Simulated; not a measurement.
# Mo, response to strain

The reference is Mo in the bcc (W type) structure (space group Im-3m, No. 229; a = 3.1611 Å; relaxed with 0.1 eV smearing). Axes: x, y, z lie along the cube axes.

Strains are applied to the cell and any free atomic positions relax; under biaxial strain the out-of-plane vector relaxes too.

All numbers come from PBE/PAW, no SOC.

Candidates:
(a) biaxial strain −3.00 %, plane normal [001], relaxed out of plane
(b) biaxial strain +1.00 %, plane normal [001], relaxed out of plane
(c) biaxial strain −1.50 %, plane normal [001], relaxed out of plane
(d) biaxial strain −0.50 %, plane normal [001], relaxed out of plane
(e) biaxial strain +2.00 %, plane normal [001], relaxed out of plane

Task: Order them by out-of-plane strain, lowest first.

Result: (e) biaxial strain +2.00 %, plane normal [001], relaxed out of plane (-1.33 %), (b) biaxial strain +1.00 %, plane normal [001], relaxed out of plane (-0.68 %), (d) biaxial strain −0.50 %, plane normal [001], relaxed out of plane (+0.35 %), (c) biaxial strain −1.50 %, plane normal [001], relaxed out of plane (+1.10 %), (a) biaxial strain −3.00 %, plane normal [001], relaxed out of plane (+2.35 %)

Stability against distortions was not tested. All final runs are without spin polarisation.
